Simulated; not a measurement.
# diamond: the defect As on the C site (As_C)

Computed with PBE, PAW (plane waves to 420 eV). The supercell holds 64 host sites (2×2×2 repeats of the unit cell), with a 2×2×2 shifted k-point sampling for the final energies. Site at the start: the C site. Energies of charged states are corrected for periodic images (point charge plus alignment at distant sites). Dielectric constants: PBE linear response of the host. Host gap at this level: 4.13 eV. These values are not converged in cell size to better than tenths of an eV. Levels are measured in PBE's own, too narrow, gap. Spin–orbit coupling is left out. Each state is the lowest found from its start.

Formation energies E_f are given with the Fermi level at the valence-band maximum. Chemical conditions: host crystal and elements as references (Δμ(C) = 0.14 eV, Δμ(As) = 0.00 eV; As taken from its element, since no compound that bounds it was computed at this level; only phases computed here count, gases as isolated molecules at 0 K). Reference phases: As: rhombohedral As, C: graphite.

```json
[
 {"charge": "+1", "moment (μB)": "not spin-polarised", "point group": "Td", "largest move off a lattice site (Å)": "0.22", "image correction with alignment (eV)": "0.99", "E_f, host crystal and elements as references (eV)": "6.62"},
 {"charge": "0*", "moment (μB)": "quenched", "point group": "near Td", "largest move off a lattice site (Å)": "0.26", "image correction with alignment (eV)": "–", "E_f, host crystal and elements as references (eV)": "–"},
 {"charge": "−1†", "moment (μB)": "not spin-polarised", "point group": "–", "largest move off a lattice site (Å)": "0.27", "image correction with alignment (eV)": "-0.28", "E_f, host crystal and elements as references (eV)": "–"}
]
```

* At this level the carrier isn't localised at the defect: at charge 0 electrons occupy the conduction band. Such a state is shallow or no state of the defect, and this cell gives it no level.

† Not settled in this cell, so no level is given: charge −1: carriers not clearly localised, a large or scattered potential alignment, level within 0.1 eV of a band edge or past it.

Point groups are those of the whole cell at tolerances of 0.03 and 0.1 Å ("near" where only the looser one holds); none is given for unsettled states.

Starting moments that weren't kept: charge 0 began with 1 μB and ended with 0.0.

All states together cost about 30 core-minutes (a rough figure).
